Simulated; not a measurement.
Band offsets of SrHfO3 less SrZrO3 at a (001) junction, both in the cubic perovskite type (SrZrO3 and SrHfO3 held in this type, which need not be the stable form; untilted and non-polar, as the cell's symmetry holds it, where a distortion can lie lower) on the lattice of KTaO3, plain interfaces, from a 4/4 superlattice relaxed at PBE. Every level ran on that geometry; hybrids on coarser meshes.

Values marked by level come from PBE (plane waves to 420 eV, PAW); HSE06 (plane waves to 420 eV, PAW). Geometries and values that name no level are of the first. No spin–orbit coupling; PBE gaps are too small against experiment. Its k-point mesh 6×6×1, Fermi–Dirac width 0.01 eV. HSE06 ran on meshes of its own (5×5×5, 4×4×1); its edges and gaps are taken over the mesh and over extra points off it, mostly where PBE has its edges.

```csv
level,valence offset (eV),conduction offset (eV),alignment
PBE,-0.05,–,–
"HSE06 edges, PBE line-up",?,?,?
HSE06,?,?,–
```

Problem. Some entries are withheld; supply them.

Solution. 
- HSE06 edges, PBE line-up, valence offset (eV): -0.07
- HSE06 edges, PBE line-up, conduction offset (eV): +0.38
- HSE06 edges, PBE line-up, alignment: type I
- HSE06, valence offset (eV): -0.06
- HSE06, conduction offset (eV): +0.39

Against the last row, PBE's valence offset differs by +0.01 eV (PBE less that row).
